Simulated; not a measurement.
For Ba2TiO4 (P4/mmm, No. 123, 7 atoms in the cell; start mp-36194; a measured phase of this formula has another space group), LDA (PAW) gives:

| Quantity | Value |
|---|---|
| lattice constant a | 3.879 Å |
| cohesive energy | 6.97 eV/atom |
| band gap | 1.97 eV |

What does r²SCAN (plane waves, PAW) give for the same quantities?


- lattice constant a: 3.945 Å (grows by 1.7 %)
- cohesive energy: 6.03 eV/atom (drops by 0.94 eV/atom)
- band gap: 2.41 eV (grows by 0.44 eV)

Changes are worked out from the printed values.

Each level is at its own relaxed cell. The cell is a stack of thin oxide slabs with wide gaps between them. The slabs hardly bind to each other, so c (about 10.5 Å in LDA, 11.4 Å in r²SCAN) and the volume are only loosely fixed by the relaxation.

Spin–orbit coupling is included only where a level's name says +SOC; with heavier elements it mostly lowers gaps and can invert bands. Density-functional gaps are differences of (generalised) Kohn–Sham levels.

Caveats: the relaxation could not lower the start's symmetry, so the cell can be a saddle point above a distorted one (LDA, r²SCAN). The program's density-functional and Hartree–Fock values are scalar-relativistic unless marked +SOC, with PAW data made under PBE.

A start named mp-… is a Materials Project structure, which need not be a measured phase.
